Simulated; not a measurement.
Band offsets of ZnS less Si at a (110) junction, both in the zinc blende type on the lattice of Si, plain interfaces, from a 11/9 superlattice relaxed at PBE. Every level ran on that geometry; hybrids on coarser meshes.

Values marked by level come from PBE (plane waves to 420 eV, PAW); HSE06 (plane waves to 420 eV, PAW). Geometries and values that name no level are of the first. Scalar-relativistic, without spin–orbit coupling; PBE gaps are too small against experiment. Its k-point mesh 6×5×1, Fermi–Dirac width 0.01 eV. HSE06 ran on meshes of its own (5×4×5, 4×3×1); its edges and gaps are taken over the mesh and over extra points off it, mostly where PBE has its edges.

| level | valence offset (eV) | conduction offset (eV) | alignment |
|---|---|---|---|
| PBE | -1.27 | +0.09 | type I |
| HSE06 edges, PBE line-up | (withheld) | (withheld) | (withheld) |
| HSE06 | (withheld) | (withheld) | – |

Question: Some entries are withheld; supply them.

Answer: 
- HSE06 edges, PBE line-up, valence offset (eV): -1.66
- HSE06 edges, PBE line-up, conduction offset (eV): +0.35
- HSE06 edges, PBE line-up, alignment: type I
- HSE06, valence offset (eV): -1.66
- HSE06, conduction offset (eV): +0.35

Against the last row, PBE's valence offset differs by +0.39 eV and its conduction offset by -0.26 eV (PBE less that row).
